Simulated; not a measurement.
Start of a relaxation of (Al,Tl)As alloy cell Al7TlAs8 (zinc blende start), prepared with a machine-learned potential:

```yaml
crystal:
  lattice:
    - [0.00000, 5.81452, 5.81452]
    - [5.81452, 0.00000, 5.81452]
    - [5.81452, 5.81452, 0.00000]
  atoms:
    - { symbol: Al, position: [0.00000, 0.00000, 0.00000] }
    - { symbol: Al, position: [0.00108, 0.00108, 0.49892] }
    - { symbol: Al, position: [0.00108, 0.49892, 0.00108] }
    - { symbol: Al, position: [0.00108, 0.49892, 0.49892] }
    - { symbol: Al, position: [0.49892, 0.00108, 0.00108] }
    - { symbol: Al, position: [0.49892, 0.00108, 0.49892] }
    - { symbol: Al, position: [0.49892, 0.49892, 0.00108] }
    - { symbol: Tl, position: [0.50000, 0.50000, 0.50000] }
    - { symbol: As, position: [0.12450, 0.12450, 0.12450] }
    - { symbol: As, position: [0.12450, 0.12450, 0.62651] }
    - { symbol: As, position: [0.12450, 0.62651, 0.12450] }
    - { symbol: As, position: [0.09778, 0.63407, 0.63407] }
    - { symbol: As, position: [0.62651, 0.12450, 0.12450] }
    - { symbol: As, position: [0.63407, 0.09778, 0.63407] }
    - { symbol: As, position: [0.63407, 0.63407, 0.09778] }
    - { symbol: As, position: [0.63407, 0.63407, 0.63407] }
```

All values below come from PBE (plane waves to 420 eV, PAW). Spin–orbit coupling is left out. Its k-point mesh 4×4×4, Fermi–Dirac width 0.01 eV.

Held fixed: nothing of the cell; free forces relaxed under 0.03 eV/Å.

**Question.** What does it relax into, and how much energy is released?

**Answer.** The energy falls by 0.033 eV, and the end has space group F-43m, which the start had and the run cannot lower.

```yaml
crystal:
  lattice:
    - [0.00000, 5.80004, 5.80004]
    - [5.80004, 0.00000, 5.80004]
    - [5.80004, 5.80004, 0.00000]
  atoms:
    - { symbol: Al, position: [0.00000, 0.00000, 0.00000] }
    - { symbol: Al, position: [0.00054, 0.00054, 0.49946] }
    - { symbol: Al, position: [0.00054, 0.49946, 0.00054] }
    - { symbol: Al, position: [0.00054, 0.49946, 0.49946] }
    - { symbol: Al, position: [0.49946, 0.00054, 0.00054] }
    - { symbol: Al, position: [0.49946, 0.00054, 0.49946] }
    - { symbol: Al, position: [0.49946, 0.49946, 0.00054] }
    - { symbol: Tl, position: [0.50000, 0.50000, 0.50000] }
    - { symbol: As, position: [0.12496, 0.12496, 0.12496] }
    - { symbol: As, position: [0.12496, 0.12496, 0.62511] }
    - { symbol: As, position: [0.12496, 0.62511, 0.12496] }
    - { symbol: As, position: [0.10272, 0.63243, 0.63243] }
    - { symbol: As, position: [0.62511, 0.12496, 0.12496] }
    - { symbol: As, position: [0.63243, 0.10272, 0.63243] }
    - { symbol: As, position: [0.63243, 0.63243, 0.10272] }
    - { symbol: As, position: [0.63243, 0.63243, 0.63243] }
```
